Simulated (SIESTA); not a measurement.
**Several settings converged on the (001) slab of Zr (cut from a parent of space group no. 194; 2 atoms in the cell)**

```xyz
2
Lattice="3.2462 0.0000 0.0000 -1.6231 2.8112 0.0000 0.0000 0.0000 16.5878" Properties=species:S:1:pos:R:3 pbc="T T T"
Zr     1.6231     0.9371     7.0000
Zr     0.0000     1.8742     9.5878
```

Base method: GGA PBE, numerical atomic orbitals DZP, PseudoDojo PBE standard norm-conserving potentials (rewritten from UPF to PSML) in SIESTA.

Base settings: XC.functional = GGA; XC.authors = PBE; potentials = PseudoDojo PBE standard; PAO.BasisSize = DZP; PAO.EnergyShift = 0.005 Ry; MeshCutoff = 350 Ry; kgrid.MonkhorstPack = 11 11 1; OccupationFunction = MP; OccupationMPOrder = 0; ElectronicTemperature = 100 meV.

Core times come from one kind of shared machine, to one figure; runs under 30 s give none.

**The vacuum**

The mesh stays at the base's, so the ladder's end is converged at best in this setting alone.

Only quantities that move along the ladder and can be compared are tabulated; forces are left out, as grid noise moves with the cell.

| vacuum between outermost atoms (Å) | free energy less the last step's (meV/atom) |
|---|---|
| 3.0 | -891.01 |
| 4.0 | -337.10 |
| 5.0 | -86.80 |
| 6.0 | -7.93 |
| 7.0 | 1.51 |
| 8.0 | 0.68 |
| 10.0 | 0.00 |
| 12.0 | -0.01 |
| 14.0 | 0.00 |
| 17.0 | -0.01 |
| 20.0 | -0.01 |
| 25.0 | 0.00 |
| 30.0 | 0.00 |

Smallest vacuum between outermost atoms (Å) that holds the free energy within 5 meV/atom of the last step, with all finer ones: 7.0; the step before is off by 7.9 meV/atom.

**The depth of the slab**

Surface energy = (E_slab − N e_bulk)/2A, with e_bulk from the bulk crystal on its finest mesh (3439 k-points); errors per atom of slab and bulk, whose meshes differ, grow with N.

The mesh stays at the base's, so the ladder's end is converged at best in this setting alone.

Only quantities that move along the ladder and can be compared are tabulated; forces are left out, as grid noise moves with the cell.

```csv
atoms,unrelaxed surface energy (J/m²),core time / last (rough)
2,1.787,–
4,1.815,0.1
6,1.805,0.4
8,1.804,0.6
10,1.801,0.6
12,1.803,1
```

Smallest size that holds the unrelaxed surface energy within 0.01 J/m² of the last step, with all finer ones: 6, at about 0.4 of the last step's time; the step before is off by 0.012 J/m².

On the base run: the starting cell has typed, rounded lattice constants, without a prior relaxation at this level. The slab is cut from that crystal, and its faces are unrelaxed. Its lattice was rescaled by up to half a per cent. Values carry the incompleteness of an atom-centred basis.

Left out of this page: 1 run of the series outside the window shown, repeating another row's setting, or not comparable.
